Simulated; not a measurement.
Consider Sb in the A7 type structure (space group R-3m, No. 166; a = 4.328 Å, c = 11.344 Å (hexagonal axes)).

Level of theory: r2SCAN+rVV10, spin-orbit coupling left out.

One change was made to it. Results:

```tsv
quantity	base	after
shortest interatomic distance	2.920 Å	3.021 Å
band gap	zero	zero
density	6.59 g/cm³	6.91 g/cm³
space group	R-3m (No. 166)	Pm-3m (No. 221)
```

Question: Name the change that was made.
A. Sb → P
B. Sb → B
C. Sb → In
D. Sb → Rh

Answer: C, Sb → In. For comparison, the shortest interatomic distance in the other runs: Sb → P gives 2.301 Å; Sb → Rh gives 2.503 Å; Sb → B gives 1.735 Å.

A substituted structure can be a hypothetical phase: it was relaxed in the symmetry of its start and not tested for stability. No spin polarisation for Rh. Here In relaxed to a simple cubic cell, which is hypothetical: real indium is body-centred tetragonal.
